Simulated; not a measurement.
Consider this model of molten Si24O47. The frame is taken from the liquid, at a set temperature of 3200 K (mean kinetic temperature of the stretch 3391 K), run with the CHGNet potential and a short-range wall. O atoms were pushed apart under 1.9 Å during the dynamics, to hinder bonds among them. The volume is set by the preparation, not predicted. It is a model cell: composition and starting density were chosen by hand, and all elements were melted together. Formal charges leave 2 electrons over. The stretch lasted under a few ps.

```
CELL_PARAMETERS angstrom
     10.10334     0.00000     0.00000
      0.00000    10.10334     0.00000
      0.00000     0.00000    10.10334
ATOMIC_POSITIONS crystal
  Si 0.45583 0.49041 0.14417
  Si 0.95770 0.40885 0.15596
  Si 0.96907 0.95785 0.03213
  Si 0.94217 0.98382 0.55609
  Si 0.84815 0.84276 0.27938
  Si 0.14287 0.46645 0.66867
  Si 0.33273 0.04081 0.69676
  Si 0.58688 0.73682 0.30309
  Si 0.29691 0.73186 0.99448
  Si 0.61387 0.70673 0.62246
  Si 0.57251 0.07404 0.90795
  Si 0.18241 0.18816 0.51008
  Si 0.80020 0.22789 0.56637
  Si 0.47160 0.31644 0.59103
  Si 0.68452 0.33906 0.02779
  Si 0.81498 0.15785 0.19096
  Si 0.43194 0.97859 0.13313
  Si 0.30957 0.75864 0.68337
  Si 0.37965 0.26153 0.30530
  Si 0.22791 0.09407 0.94501
  Si 0.15455 0.40675 0.95194
  Si 0.80131 0.50767 0.66770
  Si 0.92378 0.45375 0.42448
  Si 0.86191 0.81217 0.75307
  O  0.38188 0.56376 0.01530
  O  0.67720 0.26650 0.18321
  O  0.11069 0.99762 0.96149
  O  0.63224 0.74219 0.45760
  O  0.04621 0.10137 0.49172
  O  0.87560 0.66519 0.77160
  O  0.44510 0.03955 0.80410
  O  0.70068 0.84508 0.67188
  O  0.83541 0.35707 0.67773
  O  0.19360 0.61674 0.65435
  O  0.57919 0.97363 0.03514
  O  0.21354 0.21611 0.35164
  O  0.99203 0.50405 0.28463
  O  0.19333 0.05926 0.76328
  O  0.39737 0.09656 0.25524
  O  0.08888 0.42712 0.81550
  O  0.96506 0.89963 0.68028
  O  0.87460 0.06917 0.05366
  O  0.07754 0.46297 0.06763
  O  0.22559 0.26866 0.96874
  O  0.50700 0.86425 0.22531
  O  0.83641 0.41266 0.04854
  O  0.99264 0.86837 0.17864
  O  0.37805 0.14477 0.58071
  O  0.66257 0.57069 0.70860
  O  0.79680 0.06581 0.56995
  O  0.34916 0.40374 0.21748
  O  0.56351 0.43227 0.04195
  O  0.45582 0.68047 0.66651
  O  0.73949 0.73748 0.25347
  O  0.88466 0.86749 0.90817
  O  0.43077 0.34294 0.44727
  O  0.37678 0.11155 0.01890
  O  0.97071 0.26280 0.19795
  O  0.77646 0.00041 0.26004
  O  0.64475 0.21288 0.92074
  O  0.32171 0.84067 0.10554
  O  0.82003 0.56288 0.49139
  O  0.50846 0.58380 0.27904
  O  0.31141 0.90788 0.61484
  O  0.92545 0.87321 0.41081
  O  0.87930 0.30899 0.43360
  O  0.43723 0.35517 0.73711
  O  0.64969 0.26079 0.57770
  O  0.28151 0.78668 0.82823
  O  0.18495 0.30331 0.62463
  O  0.03285 0.44275 0.55549
```

Method: PBE, scalar-relativistic without spin-orbit coupling (plane waves to 420 eV, PAW). Sampling: the zone centre alone; Fermi-Dirac width 0.1 eV; no spin polarisation.

Task: What static pressure (without the ions' kinetic part) does the frame have on this sampling and cutoff?

Result: -1.46 GPa

Task: Give the DFT forces beside those of the CHGNet potential, and the mean absolute difference of the components.

Result: 
```tsv
atom	Fx	Fy	Fz	Fx CHGNet	Fy CHGNet	Fz CHGNet
Si1	0.46	4.35	0.02	0.60	3.93	0.28
Si2	0.13	2.28	-0.51	0.22	2.23	-0.16
Si3	1.24	-7.34	-1.09	0.99	-7.05	-1.17
Si4	-1.12	0.64	-7.33	-1.18	0.97	-7.30
Si5	3.43	5.93	-1.85	3.09	6.03	-1.73
Si6	-0.32	-1.94	-2.67	-1.19	-2.52	-2.37
Si7	1.14	0.94	-1.90	0.68	1.16	-1.56
Si8	-2.75	0.04	-0.93	-2.59	0.26	-0.98
Si9	-0.95	-2.91	-1.31	0.36	-2.27	-1.21
Si10	-0.37	1.69	-0.37	-0.08	1.36	-0.30
Si11	-2.94	-1.44	0.28	-3.46	-1.61	0.35
Si12	1.40	2.22	-0.40	0.94	1.83	-0.90
Si13	-0.75	3.21	-0.96	-0.66	3.21	-1.13
Si14	2.88	-3.90	4.50	3.09	-4.13	4.21
Si15	1.95	-1.84	1.85	2.28	-2.06	1.77
Si16	1.09	-3.16	-0.11	1.01	-2.53	-0.22
Si17	1.20	-0.01	0.82	1.03	0.61	0.55
Si18	1.12	-3.75	-3.60	1.40	-3.57	-3.89
Si19	-3.82	-1.50	1.06	-3.99	-1.50	1.04
Si20	2.10	4.58	-2.63	1.88	4.33	-2.81
Si21	2.90	-1.08	-0.63	2.50	-1.91	-0.78
Si22	1.78	4.53	-2.13	1.51	4.34	-1.91
Si23	2.77	4.57	3.22	2.94	4.09	3.14
Si24	-4.44	2.25	3.58	-4.61	2.59	3.55
O25	-1.89	3.04	0.17	-2.70	3.77	-0.07
O26	2.83	-2.55	-0.71	2.88	-2.63	-0.68
O27	-1.95	-1.28	3.01	-1.70	-1.27	3.44
O28	-2.13	-0.56	2.40	-2.32	-0.67	2.45
O29	-0.22	-1.81	2.22	-0.13	-1.83	2.42
O30	0.94	-7.36	-1.62	0.93	-7.39	-1.93
O31	4.02	-0.24	1.45	4.28	-0.05	1.62
O32	1.33	-2.24	1.71	1.26	-2.24	1.70
O33	0.80	-1.93	1.64	0.98	-2.04	1.57
O34	2.19	1.97	0.02	2.29	1.99	-0.05
O35	-0.58	0.93	-1.14	-0.89	1.24	-1.44
O36	1.80	1.10	1.47	2.02	1.31	1.91
O37	-2.02	-0.39	0.83	-2.01	-0.40	0.85
O38	0.19	2.19	2.86	0.52	2.67	2.82
O39	1.55	1.73	0.20	1.93	1.39	0.10
O40	-0.79	1.29	-1.65	-0.51	1.43	-1.36
O41	3.14	0.58	-0.58	3.15	0.48	-0.70
O42	-3.78	6.69	1.31	-3.57	6.70	1.29
O43	-0.29	1.47	1.44	-0.01	1.53	1.09
O44	-1.26	-1.77	-0.42	-1.69	-1.30	-0.64
O45	2.17	-2.48	3.51	2.35	-2.79	4.04
O46	-2.67	-0.07	-1.49	-2.87	-0.05	-1.40
O47	-2.22	0.04	-2.26	-1.97	-0.15	-2.79
O48	-1.46	0.33	-1.02	-1.36	0.58	-1.26
O49	-1.18	0.11	-1.36	-0.92	0.25	-1.67
O50	2.68	0.78	0.22	2.93	0.68	0.17
O51	-0.16	-4.03	0.79	-0.12	-3.88	0.79
O52	0.01	0.51	-0.15	0.00	0.62	0.00
O53	-0.48	1.78	-0.91	-0.94	2.01	-0.88
O54	0.32	-1.59	-2.04	0.32	-1.75	-2.36
O55	0.58	1.00	0.94	0.81	1.00	1.34
O56	-0.47	0.21	-4.84	-0.38	0.00	-4.43
O57	-1.17	-3.22	0.33	-0.34	-3.98	0.08
O58	-2.54	-5.04	0.93	-2.86	-5.24	0.89
O59	-0.06	2.83	0.01	-0.17	2.61	0.08
O60	1.31	2.03	0.24	1.02	2.06	0.50
O61	-0.19	2.14	-1.22	-0.60	1.63	-1.55
O62	-0.04	-1.65	2.13	-0.08	-1.53	2.28
O63	0.99	1.36	-2.01	1.05	1.46	-2.17
O64	-0.21	-3.61	-1.64	0.10	-3.77	-1.66
O65	1.00	1.02	5.45	1.05	1.03	5.96
O66	-3.11	-5.60	0.61	-3.18	-5.41	0.56
O67	0.23	0.71	-1.23	0.26	0.55	-1.38
O68	-5.03	0.71	-0.72	-5.52	0.99	-0.79
O69	-0.07	0.44	6.54	-0.41	-0.12	6.96
O70	1.29	-0.58	-0.25	1.91	-0.34	0.16
O71	-1.52	2.70	-2.07	-1.53	3.05	-2.34
```
(forces in eV/Å)
Mean absolute difference 0.229 eV/Å against an r.m.s. DFT component of 2.34 eV/Å.
